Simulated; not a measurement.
Unnamed-code run on Zr₂Au (I4mm, 3 atoms in the cell): self-consistent single point.

Level of theory: PBEsol, default PAW files made with PBE (plane waves; the unnamed code).

```
Zr2Au
1.0
   -1.65513     1.65513     5.84295
    1.65513    -1.65513     5.84295
    1.65513     1.65513    -5.84295
Zr Au
2 1
Direct
  0.66398   0.66398   0.00000
  0.34030   0.34030   0.00000
  0.00000   0.00000   0.00000
```

Reference input (self-consistent single point, DFT, PBEsol, plane waves, default PAW files made with PBE): basis.ecutwfc = 420 eV; kpoints.mp_grid.grid = 12 12 12; hamiltonian.xc = pbesol; hamiltonian.pseudopotentials = {kind: paw} (the program's default PAW files); scf.occupations.method = fermi_dirac; scf.occupations.width = 0.1 eV. This run's input differs from it in these lines:

Unnamed-code input:
```diff
@@ -13,3 +13,3 @@
 kpoints:
-  mp_grid: { grid: [12, 12, 12] }
+  mp_grid: { grid: [6, 6, 6] }
 hamiltonian:
@@ -18,3 +18,3 @@
 scf:
-  occupations: { method: fermi_dirac, width: 0.1 }
+  occupations: { method: tetrahedron }
 output:
```

Log, with long lists cut:

```
SCF iter   1: F=—  HF=-21265.637646 eV  |F-HF|=—  |Δ(HF+E_count)|=         —  Δρ=5.74e-3  dr2=1.90e-2  ethr=1.77e-3  ⟨swp⟩=4.1  Hψ=2663  notcnv=0
all-band conjugate gradients solve this SCF's bands
preconditioner: auto → Kerker (q_TF=auto, 2.553 Å⁻¹)
SCF iter   2: F=—  HF=-21265.636152 eV  |F-HF|=—  |Δ(HF+E_count)|=   1.49e-3  Δρ=3.15e-3  dr2=7.72e-3  ethr=4.42e-5  ⟨swp⟩=2.8  Hψ=1400  notcnv=0  defer=3
SCF iter   3: F=—  HF=-21265.634871 eV  |F-HF|=—  |Δ(HF+E_count)|=   1.28e-3  Δρ=8.27e-4  dr2=6.59e-4  ethr=1.80e-5  ⟨swp⟩=2.1  Hψ=1025  notcnv=0  defer=4
   [... lines left out ...]
SCF iter   5: F=—  HF=-21265.634674 eV  |F-HF|=—  |Δ(HF+E_count)|=   4.69e-6  Δρ=3.80e-5  dr2=1.31e-6  ethr=9.30e-8  ⟨swp⟩=2.1  Hψ=1053  notcnv=0  defer=4
SCF iter   6: F=-21265.634673 eV  HF=-21265.634674 eV  |F-HF|=2.16e-8  |Δ(HF+E_count)|=   7.71e-7  Δρ=8.57e-6  dr2=5.82e-8  ethr=2.33e-10  ⟨swp⟩=3.2  Hψ=3194  notcnv=0
the band table was not solved further: it holds the bands as the self-consistency loop left them (on a frozen-density pass, as that pass's own solve left …
SCF 1 converged in 6 iterations: F = -21265.634673 eV  dr2 = 5.82e-8
Stability not checked (fill_not_monotonic)
Free energy (F): -21265.634673 eV
Internal energy: -21265.634874 eV  (E = F + TS)
E sigma→0 (E₀):  -21265.634673 eV
Entropy (-TS):   0.000200 eV (0.067 meV/atom)
Fermi energy:    15.693765 eV
--- Forces (eV/Å), atoms counted from 1 ---
  atom   1  Zr     0.00000000     0.00000000    -0.32086643
  atom   2  Zr    -0.00000000     0.00000000     0.26867251
  atom   3  Au     0.00000000     0.00000000     0.05197393
--- Stress (GPa, compression-positive) ---
       -4.885560       0.000000       0.000000
        0.000000      -4.885560       0.000000
        0.000000       0.000000      -4.814594
  P = ⅓ Tr σ = -4.8619 GPa (-48.619 kbar)
  The stress holds the Pulay correction. Without it, at fixed plane waves, as pw.x and ABINIT print it: P = -4.8874 GPa
```

The run converged in 6 iterations. Against the reference run the free energy goes up by 6.9 meV/atom, but only because the reference's holds a Fermi–Dirac entropy term of -19.5 meV/atom. The energies extrapolated to zero width go down instead, from -21265.626 to -21265.635 eV per cell. The pressure moves little (-4.85 to -4.86 GPa) and the largest force goes from 0.401 to 0.321 eV/Å. Mesh and occupations changed together, and in a metal the forces and stress under tetrahedra need not agree with the energy, so the smaller force isn't the better one.

The starting cell comes from a database of computed structures (which also holds hypothetical and non-ambient phases and stackings), without a prior relaxation at this level. Its lattice was rescaled by up to half a per cent. One atom was moved a little off its site on purpose. With a pressure of about -5 GPa the cell is away from its equilibrium volume at this level. The unnamed code's pressure includes its estimate of the finite-basis (Pulay) stress.
